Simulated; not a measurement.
## Mo: response to strain

Base system: Mo in the bcc (W type) structure (space group Im-3m, No. 229; relaxed with 0.1 eV smearing).

```yaml
crystal:
  lattice:
    - [-1.55576, 1.55576, 1.55576]
    - [1.55576, -1.55576, 1.55576]
    - [1.55576, 1.55576, -1.55576]
  atoms:
    - { symbol: Mo, position: [0.00000, 0.00000, 0.00000] }
```

Cartesian axes are those of the cell as printed.

Strains are applied to the cell and any free atomic positions relax; under biaxial strain the out-of-plane vector relaxes too.

Method: LDA, no spin-orbit coupling.

Candidates:
(a) biaxial strain +0.50 %, plane normal [001], relaxed out of plane
(b) biaxial strain +2.00 %, plane normal [001], relaxed out of plane
(c) biaxial strain −1.00 %, plane normal [001], relaxed out of plane
(d) biaxial strain +1.50 %, plane normal [001], relaxed out of plane
(e) biaxial strain −2.00 %, plane normal [001], relaxed out of plane

Order them by out-of-plane strain, highest first.

(e) biaxial strain −2.00 %, plane normal [001], relaxed out of plane (+1.51 %), (c) biaxial strain −1.00 %, plane normal [001], relaxed out of plane (+0.73 %), (a) biaxial strain +0.50 %, plane normal [001], relaxed out of plane (-0.35 %), (d) biaxial strain +1.50 %, plane normal [001], relaxed out of plane (-1.02 %), (b) biaxial strain +2.00 %, plane normal [001], relaxed out of plane (-1.35 %)

Whether these cells are dynamically stable was not tested. The final runs are not spin-polarised.
